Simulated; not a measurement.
# Element substitutions in TiC

The parent structure is TiC in the rock salt structure (space group Fm-3m, No. 225; a = 4.3330 Å).

Each row replaces one element on all its sites; cell and atoms are relaxed.

All numbers come from PBE (PAW; 420 eV plane waves; no spin-orbit coupling).

Candidates:
(a) C → O
(b) C → Pb
(c) Ti → Hf
(d) C → Ge

For the base:

| Property | Result |
|---|---|
| Lattice parameter a | 4.333 Å |

Order them by lattice parameter a, lowest first.

(a) C → O (4.281 Å), (c) Ti → Hf (4.651 Å), (d) C → Ge (5.194 Å), (b) C → Pb (5.720 Å)

Swap products start from the parent's structure and symmetry; they can be hypothetical, and stability was not tested. No Hubbard U is applied, and all five compounds were run without spin polarisation. Real TiO is a metal with many vacancies on both the Ti and O sites; the cell here has none.
